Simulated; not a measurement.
Hops of point defects in hcp Ru, each between lowest sites run for its defect: PBE bands (plane waves to 420 eV, PAW, climbing-image NEB) beside the CHGNet universal potential on its own band (it has no charge state). Static nuclei, no finite-size correction. The rows are a random draw from the bands that converged and passed our checks of state and shape. Saddle orders were checked for a part of the study's bands only and are not shown. Vacancies start on their lattice site; split forms were not set up. Spin-orbit coupling is left out.

| Row | Defect | Route | Hop (Å) | Cell and PBE mesh | CHGNet k-points | PBE barrier x (eV) | CHGNet barrier y (eV) |
|---|---|---|---|---|---|---|---|
| 1 | interstitial P, charge 0 | P moves farthest | 2.14 | 36 sites, 2×2×2 shifted along c | none | 1.50 | 1.31 |
| 2 | Pd-vacancy pair (Pd on Ru, Ru vacant), charge 0 | Pd changes places with the vacancy (Pd-vacancy distance between ideal sites 2.66 Å throughout) | 2.51 | 36 sites, 2×2×2 shifted along c | none | 1.72 | 0.45 |
| 3 | interstitial Si, charge 0 | Si moves farthest | 2.14 | 36 sites, 2×2×2 shifted along c | none | 1.36 | 1.41 |
| 4 | Rh-vacancy pair (Rh on Ru, Ru vacant), charge 0 | Rh changes places with the vacancy (Rh-vacancy distance between ideal sites 2.66 Å throughout) | 2.59 | 36 sites, 2×2×2 shifted along c | none | 2.12 | 0.69 |
| 5 | Ir-vacancy pair (Ir on Ru, Ru vacant), charge 0 | Ir changes places with the vacancy (Ir-vacancy distance between ideal sites 2.66 Å throughout) | 2.60 | 36 sites, 2×2×2 shifted along c | none | 2.52 | 0.77 |
| 6 | Al-vacancy pair (Al on Ru, Ru vacant), charge 0 | Al changes places with the vacancy (Al-vacancy distance between ideal sites 2.66 Å throughout) | 2.51 | 36 sites, 2×2×2 shifted along c | none | 0.76 | 0.42 |
| 7 | In-vacancy pair (In on Ru, Ru vacant), charge 0 | In changes places with the vacancy (In-vacancy distance between ideal sites 2.66 Å throughout) | 2.29 | 36 sites, 2×2×2 shifted along c | none | 0.77 | ? |

Problem. Fit a straight line y = a x + b to rows 1 to 6, predict row 7, and compare with the computed value.

Solution. Means: x̄ = 1.663, ȳ = 0.842 eV. Sums: Sxx = 1.880, Sxy = -0.021 eV². So a = Sxy/Sxx = -0.011 and b = ȳ − a x̄ = 0.860 eV, with a scatter of 0.47 eV about the line. Row 7: -0.011 × 0.77 + 0.860 ≈ 0.85 eV. The computed CHGNet value is 0.11 eV, -0.74 eV from the line, beyond the scatter. The line only summarises these rows of one host.
